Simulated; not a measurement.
# Rock-salt LaSe: properties by level of theory

Reference values: formation enthalpy -2.099 eV/atom (measured, 298 K, copied from a table, unchecked, not corrected to a static lattice; as tabulated in Wang et al. (2021), doi:10.1038/s41598-021-94550-5).

| level (code) | equilibrium lattice constant a (Å) | bulk modulus (GPa) | enthalpy of formation (eV/atom) |
|---|---|---|---|
| PBE | 6.106 | (withheld) | (withheld) |
| PBEsol | (withheld) | 77.1 | (withheld) |
| HSE06 | 6.078 | 74.8 | (withheld) |
| PBE0 | 6.077 | 75.4 | -2.207 |

Question: Fill in the missing entries.

Answer: 
- PBE, bulk modulus (GPa): 68.5
- PBE, enthalpy of formation (eV/atom): -1.992
- PBEsol, equilibrium lattice constant a (Å): 6.019
- PBEsol, enthalpy of formation (eV/atom): -2.028
- HSE06, enthalpy of formation (eV/atom): -2.198

Caveats: trigonal selenium, which serves as a reference for the formation enthalpy, relaxed to a cell well above its measured volume under PBE, still further above it under HSE06, and well below it under PBEsol. The program's density-functional and Hartree–Fock values are scalar-relativistic unless marked +SOC, with PAW data made under PBE.

The computed numbers hold no vibrational or temperature effects.
